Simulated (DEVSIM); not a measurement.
Structure: p-channel Si fully depleted SOI MOSFET with ZrO2, at 350 K.

```yaml
gate_length: 40 nm
source_drain_length: 32 nm
dielectric_thickness: 8.7 nm
lateral_straggle: 2.2 nm
underlap: 0 nm
body_thickness: 10.6 nm
buried_oxide: 25 nm
gate_work_function: 4.9 eV
source_and_drain_doping: 7.9e19 cm⁻³, Gaussian tails under the gate
body_doping: 4e16 cm⁻³
lifetime: 7e-7 s
supply: 0.7 V
back_work_function: 4.34 eV
```

All mobilities are scaled by 1; velocity saturation, μ/(1 + (μE/vsat)^b)^(1/b) with b = 2 for electrons and 1 for holes and E the electric field along each mesh edge, is on. Mobility is constant in doping.

Constants are typed, rounded textbook-type inputs, not results; the design itself was drawn at random and stands for no fabricated device. Values at 300 K; Nc and Nv go as T^1.5, mobilities as T to minus their exponent, the gap by Varshni's rule with the affinity fixed.

Si: gap (eV) 1.124, affinity (eV) 4.05, permittivity 11.7, Nc (cm⁻³) 2.86e19, Nv (cm⁻³) 3.1e19, μn (cm²/Vs) 1417, μp (cm²/Vs) 470, T exponent of μn 2.3, T exponent of μp 2.2, vsat,n (cm/s) 1e7, vsat,p (cm/s) 8.4e6, Varshni α (eV/K) 0.000473, Varshni β (K) 636. ZrO2: gap (eV) 5.7, affinity (eV) 2.6, permittivity 25. SiO2: gap (eV) 9, affinity (eV) 0.9, permittivity 3.9.

Model (solved in DEVSIM): 2D drift-diffusion, Boltzmann statistics, complete ionisation; no quantum confinement, tunnelling, impact ionisation, self-heating, contact resistance or fringe fields beside the gate. Metal contacts follow the ideal Schottky-Mott rule: no Fermi-level pinning, no interface dipoles.

Transfer curves, |Id| in μA/μm:

| Vg (V) | Vd = -0.05 V | Vd = -0.7 V |
|---|---|---|
| 0.21 | 0.04405 | 0.9192 |
| 0.175 | 0.08116 | 1.594 |
| 0.14 | 0.1492 | 2.730 |
| 0.105 | 0.2734 | 4.571 |
| 0.07 | 0.4985 | 7.353 |
| 0.035 | 0.8992 | 11.43 |
| 0 | 1.600 | 17.25 |
| -0.035 | 2.799 | 25.32 |
| -0.07 | 4.778 | 36.13 |
| -0.105 | 7.901 | 50.12 |
| -0.14 | 12.56 | 67.65 |
| -0.175 | 19.11 | 87.80 |
| -0.21 | 27.74 | 111.0 |
| -0.245 | 38.24 | 137.8 |
| -0.28 | 50.55 | 167.9 |
| -0.315 | 64.46 | 200.9 |
| -0.35 | 79.49 | 236.0 |
| -0.385 | 95.48 | 273.4 |
| -0.42 | 112.3 | 313.0 |
| -0.455 | 129.5 | 354.5 |
| -0.49 | 147.2 | 397.6 |
| -0.525 | 165.3 | 442.0 |
| -0.56 | 183.6 | 487.5 |
| -0.595 | 202.0 | 534.2 |
| -0.63 | 220.5 | 581.9 |
| -0.665 | 239.0 | 630.5 |
| -0.7 | 257.5 | 680.0 |

Problem. Work out the subthreshold swing at low drain bias from the rows at 0.21 and 0.175 V, and compare it with the thermal limit.

Solution. log10(0.08116/0.04405) = 0.265 over 35.0 mV, so S = 132 mV/decade. The limit kT/q ln 10 is 69.4 mV/decade; the ratio is 1.90. This is the steepest step of the table.

Problem. Give the natural length λ = √(ε_body t_body t_ox / (ε_ox)) and the gate length in units of it.

Solution. λ = 6.57 nm and L/λ = 6.1. The formula is that for thin layers, and L is the gate's length, not the shorter one between the doping tails.

Source and drain are degenerate, where Boltzmann statistics are only rough. The electric field that drives the saturation includes the junctions' built-in field, which lowers the mobility there even at small currents: subthreshold currents come out too low, a known weakness of this choice.
